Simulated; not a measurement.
Consider SnO (space group P4/nmm, No. 129; layered, stacked along the Cartesian z axis).

```yaml
crystal:
  lattice:
    - [3.83709, 0.00000, 0.00000]
    - [0.00000, 3.83709, 0.00000]
    - [0.00000, 0.00000, 4.75881]
  atoms:
    - { symbol: Sn, position: [0.50000, 0.00000, 0.75657] }
    - { symbol: Sn, position: [0.00000, 0.50000, 0.24343] }
    - { symbol: O, position: [0.50000, 0.50000, 0.00000] }
    - { symbol: O, position: [0.00000, 0.00000, 0.00000] }
```

Cartesian axes are those of the cell as printed.

Level of theory: PBE-D3(BJ), no spin-orbit coupling.

For the base:

The pressure comes out as 0.0 GPa and the shortest interatomic distance is 2.241 Å. The band gap is zero.

It is then changed as follows: uniaxial strain ε_xx = −1.80 %, all other strain components held at zero, atoms relaxed at fixed cell.

Task: Predict the new energy relative to the base, pressure, shortest interatomic distance, largest internal atomic displacement and band gap.

Result: The energy increases by 1.7 meV/atom; the pressure (mean of the normal stresses, compression positive) goes from zero to 1.2 GPa; the shortest interatomic distance decreases by 0.015 Å to 2.226 Å; the largest internal atomic displacement comes out as 0.017 Å; the band gap remains zero.

No phonon test of stability was made. The final runs are not spin-polarised. A zero or small gap of SnO can be the functional's error rather than a property of the material.
